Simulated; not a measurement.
# A computed series for NbAs: response to strain

Base system: NbAs (space group I4_1md, No. 109; a = 3.4739 Å, c = 11.7493 Å; relaxed with 0.1 eV smearing). Axes: x, y, z lie along a, b, c of the conventional cell.

Strains are applied to the cell and any free atomic positions relax.

Method: Kohn–Sham DFT with the PBE functional, run with PAW and 420 eV plane waves, no spin-orbit coupling.

Candidates:
(a) isotropic strain +4.36 %
(b) isotropic strain −5.84 %
(c) tensor shear ε_xz = +1.77 %
(d) uniaxial strain ε_yy = +0.56 %

Notes on the quantities. energy relative to the base: free energy F.

### Question
Order them by energy relative to the base, highest first.

### Answer
(b) isotropic strain −5.84 % (+0.340 eV/atom), (a) isotropic strain +4.36 % (+133 meV/atom), (c) tensor shear ε_xz = +1.77 % (+6.2 meV/atom), (d) uniaxial strain ε_yy = +0.56 % (+0.5 meV/atom)

Stability against distortions was not tested. The final runs are not spin-polarised.
